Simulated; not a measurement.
Cell and atoms of liquid or glassy (it is in mid-quench) carbon (C₁₂₈): The frame is taken from the quench, at a set temperature of 2025 K (mean kinetic temperature of the ramp that ends there 2214 K), run with the CHGNet potential and a short-range wall. The volume is set by the preparation, not predicted. It is a model cell: composition and starting density were chosen by hand, and all elements were melted together. Levels lie close to the Fermi energy in this frame, and no moments were tried. The stretch lasted under a few ps.

```yaml
crystal:
  lattice:
    - [10.08725, 0.00000, 0.00000]
    - [0.00000, 10.08725, 0.00000]
    - [0.00000, 0.00000, 10.08725]
  atoms:
    - { symbol: C, position: [0.22692, 0.47822, 0.15948] }
    - { symbol: C, position: [0.66381, 0.32783, 0.48067] }
    - { symbol: C, position: [0.74638, 0.02858, 0.34642] }
    - { symbol: C, position: [0.06501, 0.70332, 0.51899] }
    - { symbol: C, position: [0.42495, 0.00905, 0.80230] }
    - { symbol: C, position: [0.27367, 0.87797, 0.15742] }
    - { symbol: C, position: [0.28233, 0.20752, 0.37548] }
    - { symbol: C, position: [0.47613, 0.46327, 0.44429] }
    - { symbol: C, position: [0.86221, 0.19720, 0.47305] }
    - { symbol: C, position: [0.54802, 0.37805, 0.53119] }
    - { symbol: C, position: [0.00073, 0.58838, 0.43798] }
    - { symbol: C, position: [0.39283, 0.82694, 0.11633] }
    - { symbol: C, position: [0.82663, 0.71189, 0.35874] }
    - { symbol: C, position: [0.78392, 0.83581, 0.29399] }
    - { symbol: C, position: [0.28380, 0.44321, 0.91777] }
    - { symbol: C, position: [0.31441, 0.37390, 0.81682] }
    - { symbol: C, position: [0.92975, 0.06378, 0.67671] }
    - { symbol: C, position: [0.49961, 0.16598, 0.26792] }
    - { symbol: C, position: [0.77553, 0.01814, 0.10096] }
    - { symbol: C, position: [0.98034, 0.21506, 0.25112] }
    - { symbol: C, position: [0.06718, 0.66905, 0.07869] }
    - { symbol: C, position: [0.79964, 0.39819, 0.82573] }
    - { symbol: C, position: [0.79992, 0.81671, 0.71532] }
    - { symbol: C, position: [0.55026, 0.75990, 0.74296] }
    - { symbol: C, position: [0.01186, 0.82066, 0.58318] }
    - { symbol: C, position: [0.86731, 0.98742, 0.55928] }
    - { symbol: C, position: [0.90780, 0.36881, 0.03788] }
    - { symbol: C, position: [0.61239, 0.28302, 0.73620] }
    - { symbol: C, position: [0.88013, 0.48738, 0.09860] }
    - { symbol: C, position: [0.33728, 0.51951, 0.65585] }
    - { symbol: C, position: [0.72913, 0.66431, 0.09332] }
    - { symbol: C, position: [0.55909, 0.90601, 0.43086] }
    - { symbol: C, position: [0.21392, 0.42281, 0.28392] }
    - { symbol: C, position: [0.20536, 0.98855, 0.07188] }
    - { symbol: C, position: [0.49000, 0.72873, 0.18320] }
    - { symbol: C, position: [0.42199, 0.00170, 0.43348] }
    - { symbol: C, position: [0.62841, 0.47884, 0.28759] }
    - { symbol: C, position: [0.30029, 0.38627, 0.04549] }
    - { symbol: C, position: [0.72504, 0.08718, 0.22148] }
    - { symbol: C, position: [0.07225, 0.85006, 0.70786] }
    - { symbol: C, position: [0.08066, 0.17856, 0.04445] }
    - { symbol: C, position: [0.22581, 0.97662, 0.93602] }
    - { symbol: C, position: [0.86291, 0.58710, 0.53935] }
    - { symbol: C, position: [0.99627, 0.26424, 0.82371] }
    - { symbol: C, position: [0.22828, 0.81430, 0.29740] }
    - { symbol: C, position: [0.74282, 0.52950, 0.10508] }
    - { symbol: C, position: [0.50887, 0.53372, 0.31450] }
    - { symbol: C, position: [0.08802, 0.74497, 0.81510] }
    - { symbol: C, position: [0.51168, 0.34974, 0.65931] }
    - { symbol: C, position: [0.42864, 0.64670, 0.25473] }
    - { symbol: C, position: [0.07013, 0.46221, 0.49532] }
    - { symbol: C, position: [0.00288, 0.41655, 0.62233] }
    - { symbol: C, position: [0.86683, 0.85960, 0.60141] }
    - { symbol: C, position: [0.41323, 0.12468, 0.37520] }
    - { symbol: C, position: [0.74148, 0.23173, 0.55385] }
    - { symbol: C, position: [0.80226, 0.50692, 0.73627] }
    - { symbol: C, position: [0.72057, 0.42691, 0.37670] }
    - { symbol: C, position: [0.59417, 0.44903, 0.92791] }
    - { symbol: C, position: [0.81290, 0.06212, 0.45112] }
    - { symbol: C, position: [0.22477, 0.62084, 0.69323] }
    - { symbol: C, position: [0.09172, 0.00404, 0.37510] }
    - { symbol: C, position: [0.79304, 0.05398, 0.88132] }
    - { symbol: C, position: [0.52668, 0.41313, 0.05212] }
    - { symbol: C, position: [0.51793, 0.86556, 0.66047] }
    - { symbol: C, position: [0.55963, 0.81881, 0.98268] }
    - { symbol: C, position: [0.02692, 0.74178, 0.94089] }
    - { symbol: C, position: [0.43150, 0.97159, 0.67660] }
    - { symbol: C, position: [0.30044, 0.63795, 0.47368] }
    - { symbol: C, position: [0.62068, 0.75350, 0.10242] }
    - { symbol: C, position: [0.76266, 0.64160, 0.47220] }
    - { symbol: C, position: [0.70218, 0.05278, 0.99433] }
    - { symbol: C, position: [0.29625, 0.21625, 0.82004] }
    - { symbol: C, position: [0.90570, 0.81361, 0.94597] }
    - { symbol: C, position: [0.90830, 0.49198, 0.24454] }
    - { symbol: C, position: [0.59506, 0.13012, 0.05087] }
    - { symbol: C, position: [0.42591, 0.31316, 0.07769] }
    - { symbol: C, position: [0.80529, 0.87473, 0.15835] }
    - { symbol: C, position: [0.48314, 0.17879, 0.99190] }
    - { symbol: C, position: [0.16521, 0.57597, 0.05982] }
    - { symbol: C, position: [0.62942, 0.70576, 0.54217] }
    - { symbol: C, position: [0.02067, 0.97933, 0.78514] }
    - { symbol: C, position: [0.60537, 0.14939, 0.18370] }
    - { symbol: C, position: [0.04868, 0.07311, 0.25398] }
    - { symbol: C, position: [0.90608, 0.27605, 0.35769] }
    - { symbol: C, position: [0.90450, 0.33755, 0.88829] }
    - { symbol: C, position: [0.19723, 0.53942, 0.93100] }
    - { symbol: C, position: [0.43644, 0.87724, 0.98706] }
    - { symbol: C, position: [0.25559, 0.88178, 0.52151] }
    - { symbol: C, position: [0.19230, 0.90101, 0.38490] }
    - { symbol: C, position: [0.00430, 0.28509, 0.10573] }
    - { symbol: C, position: [0.07025, 0.16235, 0.91383] }
    - { symbol: C, position: [0.19631, 0.70380, 0.55491] }
    - { symbol: C, position: [0.79813, 0.10514, 0.75460] }
    - { symbol: C, position: [0.81920, 0.83618, 0.84201] }
    - { symbol: C, position: [0.67332, 0.91070, 0.35458] }
    - { symbol: C, position: [0.29861, 0.30073, 0.27970] }
    - { symbol: C, position: [0.35685, 0.95281, 0.89749] }
    - { symbol: C, position: [0.55364, 0.82063, 0.53244] }
    - { symbol: C, position: [0.66980, 0.35140, 0.83383] }
    - { symbol: C, position: [0.35810, 0.98616, 0.55227] }
    - { symbol: C, position: [0.85847, 0.40373, 0.33337] }
    - { symbol: C, position: [0.42830, 0.14950, 0.85316] }
    - { symbol: C, position: [0.68192, 0.71232, 0.69120] }
    - { symbol: C, position: [0.10326, 0.12924, 0.48883] }
    - { symbol: C, position: [0.18701, 0.64347, 0.81541] }
    - { symbol: C, position: [0.56283, 0.70130, 0.86197] }
    - { symbol: C, position: [0.41416, 0.25614, 0.21703] }
    - { symbol: C, position: [0.36340, 0.51826, 0.52124] }
    - { symbol: C, position: [0.40186, 0.41818, 0.71689] }
    - { symbol: C, position: [0.60218, 0.44755, 0.15959] }
    - { symbol: C, position: [0.30946, 0.68780, 0.34195] }
    - { symbol: C, position: [0.70468, 0.59269, 0.76647] }
    - { symbol: C, position: [0.13763, 0.37738, 0.41317] }
    - { symbol: C, position: [0.86433, 0.47808, 0.63318] }
    - { symbol: C, position: [0.21576, 0.13608, 0.75429] }
    - { symbol: C, position: [0.01632, 0.28721, 0.67939] }
    - { symbol: C, position: [0.96521, 0.70116, 0.18158] }
    - { symbol: C, position: [0.19127, 0.92703, 0.65043] }
    - { symbol: C, position: [0.00432, 0.16603, 0.58982] }
    - { symbol: C, position: [0.85140, 0.76766, 0.09728] }
    - { symbol: C, position: [0.13447, 0.08410, 0.13671] }
    - { symbol: C, position: [0.71346, 0.18146, 0.67744] }
    - { symbol: C, position: [0.62689, 0.58426, 0.88009] }
    - { symbol: C, position: [0.16939, 0.25187, 0.43324] }
    - { symbol: C, position: [0.14115, 0.05141, 0.84294] }
    - { symbol: C, position: [0.93898, 0.62915, 0.30853] }
    - { symbol: C, position: [0.16660, 0.06067, 0.61325] }
    - { symbol: C, position: [0.90445, 0.95404, 0.88496] }
```

The numbers are results of PBE-D3(BJ), scalar-relativistic without spin-orbit coupling (plane waves to 420 eV, PAW), not measurements. Sampling: one k-point at (1/4, 1/4, 1/4); Fermi-Dirac width 0.1 eV; no spin polarisation. One k-point is coarse where levels lie close to the Fermi energy, as here: forces can move by some tenths of an eV/Å on a denser mesh.

Problem. What static pressure (without the ions' kinetic part) does the frame have on this sampling and cutoff?

Solution. 9.71 GPa

Problem. What forces act on the atoms?

Solution. 
| atom | Fx | Fy | Fz |
|---|---|---|---|
| C1 | -0.53 | -0.23 | -5.03 |
| C2 | 3.21 | 1.54 | -0.70 |
| C3 | -1.66 | 0.81 | -2.24 |
| C4 | -2.97 | 2.85 | -0.25 |
| C5 | 0.85 | 7.17 | -0.87 |
| C6 | -1.53 | -0.87 | 1.69 |
| C7 | 4.06 | -0.17 | -0.15 |
| C8 | -4.37 | 3.48 | 2.02 |
| C9 | 0.20 | 0.53 | 0.77 |
| C10 | -0.81 | 0.08 | -2.57 |
| C11 | 0.40 | 1.85 | 5.20 |
| C12 | -0.22 | 1.32 | -0.51 |
| C13 | -2.90 | 1.03 | -0.71 |
| C14 | -1.69 | -2.20 | 2.57 |
| C15 | -1.47 | -0.62 | 7.20 |
| C16 | 3.51 | -7.73 | -5.94 |
| C17 | 0.17 | 0.07 | -0.57 |
| C18 | -3.89 | 2.29 | 0.96 |
| C19 | 1.75 | -4.63 | 8.22 |
| C20 | 0.65 | -0.35 | -0.63 |
| C21 | -3.77 | 2.49 | -1.31 |
| C22 | 0.41 | -0.84 | 0.98 |
| C23 | -3.44 | -3.45 | -1.41 |
| C24 | 2.89 | 1.02 | 0.51 |
| C25 | -3.48 | -4.54 | -0.62 |
| C26 | -1.43 | 1.02 | -0.97 |
| C27 | 3.90 | -2.96 | -1.66 |
| C28 | 0.23 | -3.59 | -0.95 |
| C29 | -2.04 | -1.98 | 2.22 |
| C30 | -2.02 | 2.27 | -1.24 |
| C31 | 0.63 | 2.21 | 0.03 |
| C32 | -2.54 | 2.92 | -3.29 |
| C33 | 1.04 | -4.20 | 0.52 |
| C34 | 1.87 | -4.90 | 3.00 |
| C35 | 2.41 | 7.47 | -7.71 |
| C36 | 6.64 | 2.31 | -1.30 |
| C37 | -0.76 | 0.12 | -0.86 |
| C38 | 0.48 | 0.88 | 2.03 |
| C39 | 0.08 | 0.25 | -2.17 |
| C40 | 1.32 | 2.30 | 3.88 |
| C41 | -1.93 | 3.11 | 1.65 |
| C42 | -0.05 | 1.10 | 0.23 |
| C43 | 2.31 | -3.68 | -1.37 |
| C44 | 1.97 | -1.52 | 0.82 |
| C45 | 4.74 | -3.39 | -5.53 |
| C46 | -0.16 | 2.05 | -0.33 |
| C47 | -3.98 | -0.23 | 6.07 |
| C48 | 0.97 | -0.73 | 3.83 |
| C49 | -1.29 | -0.22 | 0.95 |
| C50 | -2.04 | -6.23 | 8.04 |
| C51 | -3.39 | -0.61 | 0.07 |
| C52 | -1.36 | -0.35 | -2.22 |
| C53 | 1.55 | -1.95 | -1.29 |
| C54 | -1.07 | -2.28 | 0.54 |
| C55 | 1.31 | 2.89 | -3.58 |
| C56 | -4.21 | -1.02 | 7.62 |
| C57 | 1.95 | -4.35 | 2.25 |
| C58 | 0.04 | 0.68 | -2.21 |
| C59 | 4.97 | 0.62 | 4.34 |
| C60 | 4.91 | -1.69 | -4.36 |
| C61 | 0.90 | 3.05 | 0.35 |
| C62 | -0.85 | -0.69 | 0.67 |
| C63 | 2.84 | 0.72 | 0.54 |
| C64 | -2.37 | -0.76 | 0.57 |
| C65 | 2.39 | -4.88 | -2.81 |
| C66 | 0.84 | -0.28 | -0.77 |
| C67 | 1.16 | -2.26 | -3.51 |
| C68 | -1.65 | 0.02 | -3.89 |
| C69 | -5.44 | -1.37 | 0.19 |
| C70 | -3.53 | 5.61 | -1.60 |
| C71 | 1.10 | 1.33 | -3.44 |
| C72 | 7.14 | 4.33 | 1.08 |
| C73 | -1.01 | -0.16 | 6.03 |
| C74 | 0.02 | 2.14 | -1.98 |
| C75 | -1.88 | 1.00 | -4.94 |
| C76 | -1.01 | -3.30 | -1.04 |
| C77 | -1.60 | 6.92 | 2.39 |
| C78 | -1.95 | 2.03 | -3.11 |
| C79 | 0.55 | -1.50 | 3.20 |
| C80 | 5.55 | -2.05 | 0.76 |
| C81 | -2.94 | -1.16 | -1.56 |
| C82 | 3.94 | -2.75 | 3.58 |
| C83 | 1.71 | 3.17 | -0.29 |
| C84 | -0.16 | -1.84 | -1.42 |
| C85 | 0.25 | 1.40 | 3.38 |
| C86 | -1.24 | 7.99 | -2.53 |
| C87 | -1.43 | -0.31 | 2.86 |
| C88 | -2.78 | -0.17 | 3.86 |
| C89 | -3.43 | 4.13 | 4.74 |
| C90 | -0.95 | -3.78 | 2.87 |
| C91 | -0.49 | 2.18 | -3.16 |
| C92 | 6.48 | -3.59 | 2.07 |
| C93 | 1.11 | 0.80 | -1.92 |
| C94 | 0.73 | -0.12 | -1.09 |
| C95 | -1.08 | -0.97 | 0.11 |
| C96 | 2.21 | 0.62 | -0.51 |
| C97 | -0.35 | -6.54 | 6.15 |
| C98 | 1.78 | -3.58 | -0.01 |
| C99 | -3.10 | 1.97 | 4.47 |
| C100 | -1.69 | -1.87 | -0.32 |
| C101 | -3.37 | -2.38 | 1.56 |
| C102 | -1.71 | 1.56 | 3.10 |
| C103 | -2.23 | -0.90 | -2.83 |
| C104 | 1.13 | -2.26 | 2.46 |
| C105 | -2.34 | -1.29 | 2.03 |
| C106 | -3.33 | 6.91 | 6.34 |
| C107 | -1.01 | 4.85 | -5.11 |
| C108 | 0.98 | 4.06 | -2.82 |
| C109 | 0.03 | -1.61 | 1.75 |
| C110 | 5.56 | 1.29 | -5.04 |
| C111 | 0.68 | 1.66 | -1.51 |
| C112 | 0.80 | 0.38 | -1.43 |
| C113 | -0.03 | 6.11 | -2.07 |
| C114 | 9.28 | 2.97 | -7.57 |
| C115 | -3.68 | -3.29 | -5.27 |
| C116 | 1.13 | -0.91 | -0.06 |
| C117 | 4.49 | 0.36 | -4.88 |
| C118 | -2.31 | -1.69 | -3.08 |
| C119 | -4.18 | 2.39 | 0.86 |
| C120 | 2.78 | -4.89 | -4.10 |
| C121 | -3.64 | -1.02 | -0.17 |
| C122 | -2.50 | 2.93 | 0.96 |
| C123 | 0.09 | -4.11 | -0.44 |
| C124 | 0.25 | -7.47 | 3.80 |
| C125 | -2.10 | 0.63 | 1.80 |
| C126 | -1.01 | -0.11 | -2.70 |
| C127 | 4.98 | 3.49 | 0.74 |
| C128 | 1.06 | -0.36 | 0.02 |
(forces in eV/Å)
